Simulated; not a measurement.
Model: beta-cristobalite SiO2(100) with geminal silanols, 2x2 cell, lowest Si atoms H-capped and held; cell 10.3 x 10.3 Å; in-plane lattice constant set by hand; about 5 Å thick over its heavy atoms, 20 atoms held. All values below come from PBE-D3(BJ) (plane waves to 420 eV, PAW). Sampling: 1x1x1 k points. The slab states were run without spin polarisation. A thicker slab, a larger cell or a denser mesh can move such energies by a tenth of an eV or more. No zero-point or entropy terms are included. Relaxed states are local minima reached from one prepared geometry each.

End state of this step: H2O attacks the fragment of B2H6 (once exchanged) and H2 forms. Atoms near the product:

| atom | x (Å) | y (Å) | z (Å) |
|---|---|---|---|
| Si(0) | 0.131 | 10.664 | 5.757 |
| O(36) | 1.500 | 10.311 | 6.621 |
| H(37) | 1.338 | 9.790 | 7.428 |
| O(38) | -1.058 | 11.041 | 6.787 |
| H(39) | -1.995 | 10.783 | 6.620 |
| B(a0) | 3.875 | 6.786 | 7.732 |
| B(a1) | 5.205 | 7.868 | 8.274 |
| H(a2) | 4.351 | 8.094 | 7.366 |
| H(a3) | 4.913 | 6.737 | 8.754 |
| H(a5) | 0.929 | 8.656 | 8.997 |
| H(a6) | 6.270 | 7.744 | 7.731 |
| H(a7) | 5.005 | 8.681 | 9.127 |
| O(b0) | 2.654 | 6.902 | 8.316 |
| H(b1) | 0.364 | 9.158 | 9.008 |
| H(b2) | 2.013 | 6.260 | 7.914 |

Task: What energy does it take to move H2 into the gas, one a cell, with the surface relaxed behind it, and what are its closest contacts before it leaves?

Result: 0.10 eV. Its closest contact to the surface is H(b1) to H(37) at 1.96 Å.

The cristobalite slab is an idealised model of a hydroxylated silica surface, not a relaxed bulk phase.
